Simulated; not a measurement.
## Point defects in LaAlO3

Start from a 15-atom supercell of LaAlO3 in the cubic perovskite structure (space group Pm-3m, No. 221) at its relaxed geometry.

```
CELL_PARAMETERS angstrom
      3.78694    -3.78694    -3.78694
      0.00000     3.78694    -3.78694
      3.78694     0.00000     3.78694
ATOMIC_POSITIONS crystal
  La 0.00000 0.00000 0.00000
  La 0.66667 0.66667 0.33333
  La 0.33333 0.33333 0.66667
  Al 0.83333 0.33333 0.66667
  Al 0.50000 0.00000 0.00000
  Al 0.16667 0.66667 0.33333
  O  0.66667 0.16667 0.33333
  O  0.33333 0.83333 0.66667
  O  0.00000 0.50000 0.00000
  O  0.00000 0.50000 0.50000
  O  0.66667 0.16667 0.83333
  O  0.33333 0.83333 0.16667
  O  0.00000 0.00000 0.50000
  O  0.66667 0.66667 0.83333
  O  0.33333 0.33333 0.16667
```

One neutral defect a cell, atoms relaxed at fixed cell.

Calculations: DFT with r2SCAN, PAW potentials and a 500 eV plane-wave cutoff, without spin-orbit coupling.

```json
[
 {"variant": "perfect supercell", "largest displacement of a host atom from its site in the perfect cell": "–", "pressure": "0.0 GPa"},
 {"variant": "O on a La site (antisite)", "largest displacement of a host atom from its site in the perfect cell": "0.20 Å", "pressure": "-2.0 GPa"},
 {"variant": "Al vacancy, symmetric start", "largest displacement of a host atom from its site in the perfect cell": "0.13 Å", "pressure": "2.2 GPa"},
 {"variant": "Li interstitial (started 1.64 Å from the nearest host atom)", "largest displacement of a host atom from its site in the perfect cell": "0.39 Å", "pressure": "11.7 GPa"},
 {"variant": "H interstitial (started 1.64 Å from the nearest host atom)", "largest displacement of a host atom from its site in the perfect cell": "0.15 Å", "pressure": "5.9 GPa"}
]
```

Other magnetic orders, which the real material may have, were not ruled out. The cell is small, so the values are those of an ordered compound at a high defect concentration; dilute-limit values will differ. A case with no gap was solved on a k-mesh chosen for an insulator, which is coarse for it. Defects with a symmetric start kept the site's symmetry and may sit on a saddle; the others started slightly shaken. Seeded moments were not kept for Li interstitial (started 1.64 Å from the nearest host atom). Many cubic perovskites are stable only at high temperature; tilts and polar distortions were not tested.
